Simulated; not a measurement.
# SiSe2: electrons 2.0×10^21 cm⁻³

The parent structure is SiSe2 (space group Ibam, No. 72; a = 6.6149 Å, b = 11.2691 Å, c = 5.9326 Å; made of chains).

The change: electron doping at 2.0×10^21 cm⁻³ (0.442 per primitive cell of six atoms), with a uniform compensating background at fixed cell and a 300 K Fermi–Dirac width.

All numbers come from Kohn–Sham DFT with the PBE functional, run with PAW and 420 eV plane waves, no spin-orbit coupling. k-mesh 11×11×11 (Γ-centred); smearing 0.0259 eV (Fermi–Dirac).

The gap between the host's bands shrinks by 0.11 eV, from 2.22 eV to 2.11 eV and the largest internal atomic displacement is 0.031 Å. The Fermi level relative to the doped band's edge (positive inside the band; to 0.05 eV) amounts to +0.20 eV.

Charged cell with a jellium background: band edges are those of the host's band count, energies are not comparable with the neutral cell, and many-body gap narrowing is missing. No phonon test of stability was made. No dispersion term is included, though the crystal is made of layers, chains or molecules, so its spacings can come out too wide.
